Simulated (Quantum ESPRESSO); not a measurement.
## Worked example: self-consistent single point of MgB4 (Pnma, 20 atoms in the cell) in Quantum ESPRESSO

Computed with PBEsol, GBRV 1.5 ultrasoft (PBESOL) pseudopotentials (plane waves; Quantum ESPRESSO).

Input:

```fortran
&control
    calculation = 'scf',
    prefix = 'pwscf',
    outdir = './tmp',
    pseudo_dir = './',
    tprnfor = .true.,
    tstress = .true.,
/
&system
    ibrav = 8,
    celldm(1) = 10.3358192441,
    celldm(2) = 0.800469148804,
    celldm(3) = 1.355333596612,
    nat = 20,
    ntyp = 2,
    ecutwfc = 40,
    ecutrho = 200,
    occupations = 'smearing',
    smearing = 'gauss',
    degauss = 0.000734986,
/
&electrons
    conv_thr = 1.0d-9,
    mixing_beta = 0.4,
/
ATOMIC_SPECIES
Mg    24.3050  mg_pbesol_v1.4.uspp.F.UPF
B     10.8100  b_pbesol_v1.4.uspp.F.UPF
ATOMIC_POSITIONS bohr
Mg    4.6903947730    6.2051283244    8.9524012756
Mg    5.6454244711    2.0683761081    5.0560817945
Mg    0.4775148491    2.0683761081    1.9481597405
Mg    9.8583043950    6.2051283244   12.0603233295
B     8.0450916250    6.2051283244    2.1392354496
B     2.2907276191    2.0683761081   11.8692476204
B     7.4586372411    2.0683761081    9.1434769847
B     2.8771820030    6.2051283244    4.8650060854
B     9.7870906005    6.2051283244    4.9393911305
B     0.5487286437    2.0683761081    9.0690919396
B     5.7166382657    2.0683761081   11.9436326655
B     4.6191809784    6.2051283244    2.0648504045
B     3.7922120807    7.7936411754   13.1281899939
B     6.5436071634    0.4798632571    0.8802930761
B     1.3756975414    0.4798632571    6.1239484589
B     8.9601217027    7.7936411754    7.8845346112
B     8.9601217027    4.6166154734    7.8845346112
B     1.3756975414    3.6568889592    6.1239484589
B     6.5436071634    3.6568889592    0.8802930761
B     3.7922120807    4.6166154734   13.1281899939
K_POINTS automatic
4 5 3  1 1 1
```

Output, abridged:

```
     G-vector sticks info
     --------------------
     sticks:   dense  smooth     PW     G-vecs:    dense   smooth      PW
     Sum        1359    1089    319                57233    40921    6393

     bravais-lattice index     =            8
     lattice parameter (alat)  =      10.3358  a.u.
     unit-cell volume          =    1197.9137 (a.u.)^3
     number of atoms/cell      =           20
     number of atomic types    =            2
     number of electrons       =        88.00
     number of Kohn-Sham states=           53
     kinetic-energy cutoff     =      40.0000  Ry
     charge density cutoff     =     200.0000  Ry
     scf convergence threshold =      1.0E-09
     mixing beta               =       0.4000
     number of iterations used =            8  plain     mixing
     Exchange-correlation= SLA  PW   PSX  PSC
                           (   1   4  10   8   0   0   0)

     crystal axes: (cart. coord. in units of alat)
               a(1) = (   1.000000   0.000000   0.000000 )
               a(2) = (   0.000000   0.800469   0.000000 )
               a(3) = (   0.000000   0.000000   1.355334 )

     reciprocal axes: (cart. coord. in units 2 pi/alat)
               b(1) = (  1.000000  0.000000  0.000000 )
               b(2) = (  0.000000  1.249267  0.000000 )
               b(3) = (  0.000000  0.000000  0.737826 )

     ./mg_pbesol_v1.4.uspp.F.UPF
     Pseudo is Ultrasoft, Zval = 10.0
     Using radial grid of  821 points,  7 beta functions with:
     Q(r) pseudized with  8 coefficients,  rinner =    1.200   1.200   1.200
                                                       1.200   1.200

     ./b_pbesol_v1.4.uspp.F.UPF
     Pseudo is Ultrasoft + core correction, Zval =  3.0
     Using radial grid of  781 points,  4 beta functions with:
     Q(r) pseudized with  8 coefficients,  rinner =    1.100   1.100   1.100

     atomic species   valence    mass     pseudopotential
   [... lines left out ...]
                       cart. coord. in units 2pi/alat
        k(    1) = (   0.1250000   0.1249267   0.1229710), wk =   0.2666667
        k(    2) = (   0.1250000   0.1249267  -0.3689129), wk =   0.1333333
        k(    3) = (   0.1250000   0.3747802   0.1229710), wk =   0.2666667
        k(    4) = (   0.1250000   0.3747802  -0.3689129), wk =   0.1333333
        k(    5) = (   0.1250000  -0.6246337   0.1229710), wk =   0.1333333
        k(    6) = (   0.1250000  -0.6246337  -0.3689129), wk =   0.0666667
        k(    7) = (   0.3750000   0.1249267   0.1229710), wk =   0.2666667
        k(    8) = (   0.3750000   0.1249267  -0.3689129), wk =   0.1333333
        k(    9) = (   0.3750000   0.3747802   0.1229710), wk =   0.2666667
        k(   10) = (   0.3750000   0.3747802  -0.3689129), wk =   0.1333333
        k(   11) = (   0.3750000  -0.6246337   0.1229710), wk =   0.1333333
        k(   12) = (   0.3750000  -0.6246337  -0.3689129), wk =   0.0666667

     Dense  grid:    57233 G-vectors     FFT dimensions: (  48,  40,  64)

     Smooth grid:    40921 G-vectors     FFT dimensions: (  48,  36,  60)

     Initial potential from superposition of free atoms

     starting charge      86.7946, renormalised to      88.0000
     Self-consistent Calculation

     iteration #  1     ecut=    40.00 Ry     beta= 0.40
     Davidson diagonalization with overlap
     ethr =  1.00E-02,  avg # of iterations =  2.5

     total energy              =    -602.13426423 Ry
     estimated scf accuracy    <       2.46077497 Ry

     iteration #  2     ecut=    40.00 Ry     beta= 0.40
     Davidson diagonalization with overlap
     ethr =  2.80E-03,  avg # of iterations =  2.0

     total energy              =    -602.35885545 Ry
     estimated scf accuracy    <       0.18482314 Ry

     iteration #  3     ecut=    40.00 Ry     beta= 0.40
     Davidson diagonalization with overlap
     ethr =  2.10E-04,  avg # of iterations =  6.6

     total energy              =    -602.38672859 Ry
     estimated scf accuracy    <       0.01515508 Ry

   [... 6 blocks of this kind left out ...]

     iteration # 10     ecut=    40.00 Ry     beta= 0.40
     Davidson diagonalization with overlap
     ethr =  3.69E-11,  avg # of iterations =  2.0

     total energy              =    -602.38771433 Ry
     estimated scf accuracy    <          2.2E-09 Ry

     iteration # 11     ecut=    40.00 Ry     beta= 0.40
     Davidson diagonalization with overlap
     ethr =  2.47E-12,  avg # of iterations =  2.0
     End of self-consistent calculation

          k = 0.1250 0.1249 0.1230 (  5130 PWs)   bands (ev):

   -66.4302 -66.4294 -66.4283 -66.4275 -33.4175 -33.4171 -33.4121 -33.4104
   -33.4070 -33.4056 -33.3988 -33.3976 -33.3762 -33.3747 -33.3681 -33.3656
    -5.4983  -4.8824  -2.6209  -1.6632  -0.5345  -0.3437   0.5383   1.1295
     1.3903   1.6486   2.1718   2.4524   2.7307   3.0542   3.9849   4.2454
     4.6675   5.2733   5.5373   6.0629   6.1595   6.3070   6.5569   6.8920
     7.2598   7.6841   7.9198   9.2592  10.6173  10.8169  11.2610  11.4918
    12.0753  12.7355  13.4262  13.6675  13.9027

          k = 0.1250 0.1249-0.3689 (  5114 PWs)   bands (ev):

   -66.4299 -66.4299 -66.4279 -66.4279 -33.4174 -33.4174 -33.4113 -33.4113
   -33.4063 -33.4063 -33.3981 -33.3981 -33.3756 -33.3756 -33.3668 -33.3668
    -5.2305  -5.2305  -2.1266  -2.1266  -0.4046  -0.4046   0.6164   0.6164
     1.6207   1.6207   2.4782   2.4782   3.3667   3.3667   3.8845   3.8845
     4.3648   4.3648   5.7066   5.7066   6.0061   6.0061   7.2133   7.2133
     7.7240   7.7240   8.5727   8.5727  10.4968  10.4968  11.3882  11.3882
    12.0705  12.0705  13.7393  13.7393  14.3064

   [... 10 blocks of this kind left out ...]

     the Fermi energy is     9.6730 ev

!    total energy              =    -602.38771433 Ry
     estimated scf accuracy    <          6.4E-10 Ry
     smearing contrib. (-TS)   =      -0.00000000 Ry
     internal energy E=F+TS    =    -602.38771433 Ry

     The total energy is F=E-TS. E is the sum of the following terms:
     one-electron contribution =    -348.29586813 Ry
     hartree contribution      =     198.88298015 Ry
     xc contribution           =    -114.41654628 Ry
     ewald contribution        =    -338.55828006 Ry

     convergence has been achieved in  11 iterations

     Forces acting on atoms (cartesian axes, Ry/au):

     atom    1 type  1   force =    -0.00013639    0.00000000   -0.00139400
     atom    2 type  1   force =     0.00013639    0.00000000    0.00139400
     atom    3 type  1   force =     0.00013639   -0.00000000   -0.00139400
     atom    4 type  1   force =    -0.00013639   -0.00000000    0.00139400
   [... lines left out ...]
     atom    8 type  2   force =     0.00113030    0.00000000   -0.00351301
     atom    9 type  2   force =     0.00160077    0.00000000    0.00211721
     atom   10 type  2   force =    -0.00160077    0.00000000   -0.00211721
     atom   11 type  2   force =    -0.00160077    0.00000000    0.00211721
     atom   12 type  2   force =     0.00160077    0.00000000   -0.00211721
     atom   13 type  2   force =     0.00189169    0.00055392    0.00225724
     atom   14 type  2   force =    -0.00189169   -0.00055392   -0.00225724
     atom   15 type  2   force =    -0.00189169   -0.00055392    0.00225724
     atom   16 type  2   force =     0.00189169    0.00055392   -0.00225724
     atom   17 type  2   force =     0.00189169   -0.00055392   -0.00225724
     atom   18 type  2   force =    -0.00189169    0.00055392    0.00225724
     atom   19 type  2   force =    -0.00189169    0.00055392   -0.00225724
     atom   20 type  2   force =     0.00189169   -0.00055392    0.00225724

     Total force =     0.012742     Total SCF correction =     0.000027

          total   stress  (Ry/bohr**3)                   (kbar)     P=       -5.69
  -0.00007047   0.00000000   0.00000000          -10.37        0.00        0.00
   0.00000000   0.00001835   0.00000000            0.00        2.70        0.00
   0.00000000   0.00000000  -0.00006392            0.00        0.00       -9.40

   JOB DONE.
```

The run converged in 11 iterations.

The starting cell comes from a database of computed structures (which also holds hypothetical and non-ambient phases and stackings), without a prior relaxation at this level.

Cost on one core of a shared machine: roughly 60 s.
